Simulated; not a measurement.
For cubic perovskite CsPbI3 (cubic high-temperature phase), PBEsol (PAW) gives:

| Quantity | Result |
|---|---|
| lattice parameter a | 6.247 Å |
| bulk modulus B0 | 17.4 GPa |
| cohesive energy | 2.74 eV/atom |
| band gap at the measured cell | 1.26 eV |
| enthalpy of formation | -0.971 eV/atom |

Task: What does r²SCAN (plane waves, PAW) give for the same quantities?

Result: 
- lattice constant a: 6.339 Å (rises by 1.5 %)
- bulk modulus: 16.7 GPa (shrinks by 4.0 %)
- cohesive energy: 2.62 eV/atom (decreases by 0.12 eV/atom)
- band gap at the measured cell: 1.63 eV (goes up by 0.37 eV)
- formation enthalpy: -1.168 eV/atom (moves by -0.197 eV/atom)

Changes are worked out from the printed values.

Unless a cell is named, each level is at its own relaxed cell (PBEsol 48.77, r²SCAN 50.93 Å³/atom).

Levels without +SOC leave out spin–orbit coupling, which shifts energies and cells of such heavy elements.

Levels without +SOC have no spin–orbit coupling; where heavier elements are present it shifts gaps, mostly down, and can invert bands. Density-functional gaps are differences of (generalised) Kohn–Sham levels.

Caveats: the relaxation could not lower the start's symmetry, so the cell can be a saddle point above a distorted one (PBEsol, r²SCAN). The program's density-functional and Hartree–Fock values are scalar-relativistic unless marked +SOC, with PAW data made under PBE.
